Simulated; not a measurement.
Take GaN in the wurtzite structure (space group P6_3mc, No. 186; a = 3.2184 Å, c = 5.2432 Å) as the base. Axes: x lies along a and z along c of the hexagonal cell.

The values are results of PBE, PAW, 420 eV (no SOC), not measurements.

Base values:

The valence-band top at Γ is 0.00, 0.00, -0.04 eV, the electron mass is 0.14 mₑ along c, 0.16 mₑ across (at Γ) and the band gap is 1.71 eV.

It is then changed as follows: tensor shear ε_xz = +0.67 % (engineering shear γ = 0.0134); the atoms relax in the strained cell.

**Question.** How does this affect the valence-band top at Γ?

**Answer.** The valence-band top at Γ (three highest levels, from the VBM) changes from 0.00, 0.00, -0.04 eV to 0.00, -0.02, -0.08 eV.

**Question.** What happens to the electron mass?

**Answer.** The electron mass changes from 0.14 mₑ along c, 0.16 mₑ across (at Γ) to 0.14 mₑ along z, 0.16 mₑ across (at Γ).

**Question.** What happens to the band gap?

**Answer.** The band gap decreases by 0.02 eV to 1.69 eV.

**Question.** What happens to the stress?

**Answer.** The stress (xx, yy, zz, yz, xz, xy; compression positive) amounts to (-0.01, 0.01, 0.02, 0.00, -1.20, 0.00) GPa.

Effective masses come from finite differences of ±0.01 Å⁻¹. Stability against distortions was not tested.
